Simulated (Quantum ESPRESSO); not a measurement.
**Worked example: self-consistent single point of LaGe₃Ir (I4mm, 5 atoms in the cell) in Quantum ESPRESSO**

Method: PBEsol, GBRV 1.5 ultrasoft (PBESOL) pseudopotentials (plane waves; Quantum ESPRESSO).

Input:

```fortran
&control
 calculation = 'scf'
 prefix = 'pwscf'
 outdir = './work'
 pseudo_dir = './'
 tprnfor = .true.
 tstress = .true.
/
&system
 ibrav = 0
 celldm(1) = 11.2786779736
 nat = 5
 ntyp = 3
 ecutwfc = 50
 ecutrho = 400
 occupations = 'smearing'
 smearing = 'gaussian'
 degauss = 0.0073499
/
&electrons
 conv_thr = 1e-10
 mixing_beta = 0.4
/
ATOMIC_SPECIES
La   138.9055  la_pbesol_v1.uspp.F.UPF
Ge    72.6300  ge_pbesol_v1.4.uspp.F.UPF
Ir   192.2170  ir_pbesol_v1.2.uspp.F.UPF
CELL_PARAMETERS alat
  -0.3736811823     0.3736811823     0.8489550919
   0.3736811823    -0.3736811823     0.8489550919
   0.3736811823     0.3736811823    -0.8489550919
ATOMIC_POSITIONS crystal
La    0.5834640000    0.5834640000    0.0000000000
Ge    0.3426300000    0.8426300000    0.5000000000
Ge    0.8426300000    0.3426300000    0.5000000000
Ge    0.0004900000    0.0004900000    0.0000000000
Ir    0.2387700000    0.2387700000    0.0000000000
K_POINTS automatic
5 5 5  0 0 0
```

Log, with long lists cut:

```
     Message from routine setup:
     using ibrav=0 with symmetry is DISCOURAGED, use correct ibrav instead
     G-vector sticks info
     --------------------
     sticks:   dense  smooth     PW     G-vecs:    dense   smooth      PW
     Sum        3621    1817    533                91889    32467    5199

     bravais-lattice index     =            0
     lattice parameter (alat)  =      11.2787  a.u.
     unit-cell volume          =     680.3333 (a.u.)^3
     number of atoms/cell      =            5
     number of atomic types    =            3
     number of electrons       =        68.00
     number of Kohn-Sham states=           41
     kinetic-energy cutoff     =      50.0000  Ry
     charge density cutoff     =     400.0000  Ry
     scf convergence threshold =      1.0E-10
     mixing beta               =       0.4000
     number of iterations used =            8  plain     mixing
     Exchange-correlation= SLA  PW   PSX  PSC
                           (   1   4  10   8   0   0   0)

     crystal axes: (cart. coord. in units of alat)
               a(1) = (  -0.373681   0.373681   0.848955 )
               a(2) = (   0.373681  -0.373681   0.848955 )
               a(3) = (   0.373681   0.373681  -0.848955 )

     reciprocal axes: (cart. coord. in units 2 pi/alat)
               b(1) = (  0.000000  1.338039  0.588959 )
               b(2) = (  1.338039  0.000000  0.588959 )
               b(3) = (  1.338039  1.338039  0.000000 )

     ./la_pbesol_v1.uspp.F.UPF
     Pseudo is Ultrasoft + core correction, Zval = 11.0
     Using radial grid of  995 points,  8 beta functions with:
     Q(r) pseudized with  8 coefficients,  rinner =    1.700   1.700   1.700
                                                       1.700   1.700   1.700
                                                       1.700

     ./ge_pbesol_v1.4.uspp.F.UPF
     Pseudo is Ultrasoft + core correction, Zval = 14.0
     Using radial grid of  873 points,  6 beta functions with:
     Q(r) pseudized with  8 coefficients,  rinner =    1.400   1.400   1.400
                                                       1.400   1.400

     ./ir_pbesol_v1.2.uspp.F.UPF
     Pseudo is Ultrasoft + core correction, Zval = 15.0
     Using radial grid of  983 points,  7 beta functions with:
     Q(r) pseudized with  8 coefficients,  rinner =    1.400   1.400   1.400
                                                       1.400   1.400

     atomic species   valence    mass     pseudopotential
     La               11.00   138.90550     La( 1.00)
     Ge               14.00    72.63000     Ge( 1.00)
     Ir               15.00   192.21700     Ir( 1.00)

      8 Sym. Ops. (no inversion) found

   Cartesian axes

     site n.     atom                  positions (alat units)
         1        La     tau(   1) = (   0.0000000   0.0000000   0.9906695  )
         2        Ge     tau(   2) = (   0.3736812  -0.0000000   0.5817550  )
         3        Ge     tau(   3) = (  -0.0000000   0.3736812   0.5817550  )
         4        Ge     tau(   4) = (   0.0000000   0.0000000   0.0008320  )
         5        Ir     tau(   5) = (   0.0000000   0.0000000   0.4054100  )

     number of k points=    18  Gaussian smearing, width (Ry)=  0.0073
                       cart. coord. in units 2pi/alat
        k(    1) = (   0.0000000   0.0000000   0.0000000), wk =   0.0160000
        k(    2) = (   0.2676078   0.2676078   0.0000000), wk =   0.0640000
        k(    3) = (   0.5352156   0.5352156   0.0000000), wk =   0.0640000
   [... 15 lines left out ...]

     Dense  grid:    91889 G-vectors     FFT dimensions: (  72,  72,  72)

     Smooth grid:    32467 G-vectors     FFT dimensions: (  54,  54,  54)

     Initial potential from superposition of free atoms

     starting charge      67.4682, renormalised to      68.0000

     negative rho (up, down):  4.365E-01 0.000E+00

     Self-consistent Calculation

     iteration #  1     ecut=    50.00 Ry     beta= 0.40
     Davidson diagonalization with overlap
     ethr =  1.00E-02,  avg # of iterations =  2.0

     negative rho (up, down):  3.710E-01 0.000E+00

     total energy              =    -923.17977295 Ry
     estimated scf accuracy    <       1.40486971 Ry

     iteration #  2     ecut=    50.00 Ry     beta= 0.40
     Davidson diagonalization with overlap
     ethr =  2.07E-03,  avg # of iterations =  5.4

     negative rho (up, down):  3.823E-01 0.000E+00

     total energy              =    -923.52760796 Ry
     estimated scf accuracy    <       1.62546931 Ry

     iteration #  3     ecut=    50.00 Ry     beta= 0.40
     Davidson diagonalization with overlap
     ethr =  2.07E-03,  avg # of iterations =  2.0

     negative rho (up, down):  3.797E-01 0.000E+00

     total energy              =    -923.68620467 Ry
     estimated scf accuracy    <       0.06650803 Ry

   [... 9 blocks of this kind left out ...]

     iteration # 13     ecut=    50.00 Ry     beta= 0.40
     Davidson diagonalization with overlap
     ethr =  2.83E-12,  avg # of iterations =  4.5

     negative rho (up, down):  3.689E-01 0.000E+00

     total energy              =    -923.70310122 Ry
     estimated scf accuracy    <          2.1E-10 Ry

     iteration # 14     ecut=    50.00 Ry     beta= 0.40
     Davidson diagonalization with overlap
     ethr =  3.10E-13,  avg # of iterations =  3.4

     negative rho (up, down):  3.689E-01 0.000E+00

     End of self-consistent calculation

          k = 0.0000 0.0000 0.0000 (  4125 PWs)   bands (ev):

   -35.2402 -35.2402 -35.2055 -19.1805 -10.9364 -10.9305 -10.9061 -10.9061
   -10.8986 -10.8456 -10.8296 -10.8279 -10.8279 -10.8201 -10.7462 -10.7290
   -10.7166 -10.6986 -10.6986  -2.9566  -2.7993  -2.7993   1.6397   6.2627
     6.2680   8.8586   8.8586   9.6964  10.5590  10.9493  11.1050  12.2462
    12.2462  13.7191  13.7191  14.9283  14.9632  15.7309  15.7578  15.7578
    15.9139

          k = 0.2676 0.2676 0.0000 (  4073 PWs)   bands (ev):

   -35.2406 -35.2406 -35.2052 -19.1740 -10.9331 -10.9132 -10.9082 -10.9028
   -10.9016 -10.8485 -10.8385 -10.8379 -10.8286 -10.8185 -10.7455 -10.7263
   -10.7201 -10.7004 -10.6985  -2.9439  -2.8936  -2.8641   2.3009   5.5177
     6.1729   8.3272   9.2148  10.0473  10.4657  10.9559  11.5071  11.8519
    12.2808  12.7320  13.4934  15.2620  15.6044  15.6706  15.7191  15.7565
    15.9410

   [... 16 blocks of this kind left out ...]

     the Fermi energy is    13.7024 ev

!    total energy              =    -923.70310122 Ry
     estimated scf accuracy    <          5.8E-11 Ry
     smearing contrib. (-TS)   =      -0.00064556 Ry
     internal energy E=F+TS    =    -923.70245566 Ry

     The total energy is F=E-TS. E is the sum of the following terms:
     one-electron contribution =    -427.19300416 Ry
     hartree contribution      =     274.61187048 Ry
     xc contribution           =    -272.19575127 Ry
     ewald contribution        =    -498.92557071 Ry

     convergence has been achieved in  14 iterations

     negative rho (up, down):  3.689E-01 0.000E+00

     Forces acting on atoms (cartesian axes, Ry/au):

     atom    1 type  1   force =     0.00000000    0.00000000   -0.00873431
     atom    2 type  2   force =     0.00000000    0.00000000    0.00031568
     atom    3 type  2   force =     0.00000000    0.00000000    0.00031568
     atom    4 type  2   force =     0.00000000    0.00000000    0.00441005
     atom    5 type  3   force =    -0.00000000   -0.00000000    0.00369290

     Total force =     0.010468     Total SCF correction =     0.000015

     negative rho (up, down):  3.689E-01 0.000E+00
          total   stress  (Ry/bohr**3)                   (kbar)     P=      -35.45
  -0.00023793   0.00000000   0.00000000          -35.00        0.00        0.00
  -0.00000000  -0.00023793   0.00000000           -0.00      -35.00        0.00
   0.00000000   0.00000000  -0.00024699            0.00        0.00      -36.33

   JOB DONE.
```

The run converged in 14 iterations.

The starting cell comes from a database of computed structures (which also holds hypothetical and non-ambient phases and stackings), without a prior relaxation at this level. Its lattice was rescaled by up to half a per cent. One atom was moved a little off its site on purpose. Spin polarisation is off. With a pressure of about -4 GPa the cell is away from its equilibrium volume at this level.

Cost on one core of a shared machine: roughly 5 min.
